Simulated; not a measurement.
BP under load (space group F-43m), PBEsol with spin-orbit coupling, rigid bands. Condition of this run: hydrostatic pressure 5 GPa (the target of the relaxation). Band gap 1.06 eV, N_c = 4.33e19 cm⁻³ and N_v = 2.51e19 cm⁻³ at 300 K, conductivity masses of 0.332 mₑ (electrons) and 0.426 mₑ (holes). Take k_BT = 0.02585 eV.

Problem. A film of it is 8 nm thick. Estimate the confinement energies in an infinite well.

Solution. ħ²π²/(2m t²) = 0.376 eV·nm²/(m/mₑ × t²) gives 17.7 meV for electrons and 13.8 meV for holes, so the gap would widen to about 1.09 eV. Finite barriers and nonparabolic bands lower this, and with several valleys or bands the heaviest mass along the normal sets the lowest level, not this average.

Problem. Find the intrinsic carrier density and the intrinsic Fermi level.

Solution. n_i = √(N_c N_v) exp(−E_g/2k_BT) = 3.30e19 × exp(−20.50) = 4.1e10 cm⁻³. The level lies (k_BT/2) ln(N_v/N_c) = -7 meV from mid-gap (positive towards the conduction band). Each 0.1 eV added to the gap lowers n_i by a factor of 6.9.

Problem. What built-in voltage has an abrupt junction with N_A = 1e16 and N_D = 1e18 cm⁻³, all dopants ionised?

Solution. V_bi = E_g/e − (k_BT/e) ln(N_c N_v/(N_A N_D)) = 1.06 − 0.02585 × 11.60 = 0.76 V, for the computed gap.

Rigid bands with the computed gap; masses take one relaxation time for all states.
